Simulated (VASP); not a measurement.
CaO: transverse stress against strain

CaO (rock salt, Fm-3m, 13.618 Å³/atom and stress up to 0.09 GPa in the relaxed cell, cube axes along x, y and z) under an equal strain ε along x and y, with z held. PBEsol in VASP (plane waves, PAW), 600 eV, 12×12×12 Γ-centred mesh, Gaussian smearing 0.05 eV; ions are relaxed, or left where forces stay under 0.02 eV/Å, within the symmetry of each cell. Stress is positive for a compressed cell.

Here s stands for strain and y for stress zz.

| strain (%) | stress zz (GPa) |
|---|---|
| -1.50 | 1.73 |
| -1.00 | 1.11 |
| -0.50 | 0.50 |
| 0.00 | -0.09 |
| 0.50 | -0.67 |
| 1.00 | -1.23 |
| 1.50 | -1.79 |
| 3.00 | ? |

Fit y of the 7 rows that show it with a straight line. Means: s 0, y -0.063. About the means, the sum of products is -8.2050 and the sum of squares of s is 7.0000; the slope is their ratio. Least squares gives y = -0.063 - 1.1721·s. Residuals (row less fit): 0.035, 0.001, -0.023, -0.027, -0.021, 0.005, 0.031; standard error 0.028 (degrees of freedom: 5). The slope gives the elastic constant 2C12 = 117 ± 1 GPa (± standard error of the fit, which holds the terms cut off).

Q: What does the fit predict for y at s = 3.00, and how far is the calculated value from it?

A: y = -0.063 - 1.1721 × 3.0 = -3.579 GPa. The calculation gives -3.38 GPa, 0.199 GPa above the prediction (3.9 % of the range of y in the table). The row lies outside the fitted rows, so this is an extrapolation. From the scatter of the fitted rows alone, a prediction at this place has a standard error of 0.044 GPa, so the miss is 4.5 times that.

A polynomial of degree 2 through the 12 other runs of the series gives -3.38 there, so most of the miss is curvature that the fit leaves out. Rows are the converged runs of the series near zero and its far end, less any whose ions stayed unrelaxed beside relaxed ones; series whose fitted rows scatter by over a few per cent of the range, as at a crossing or softening among them, aren't shown in this form. Most that stay on the fit to the last digits aren't either.
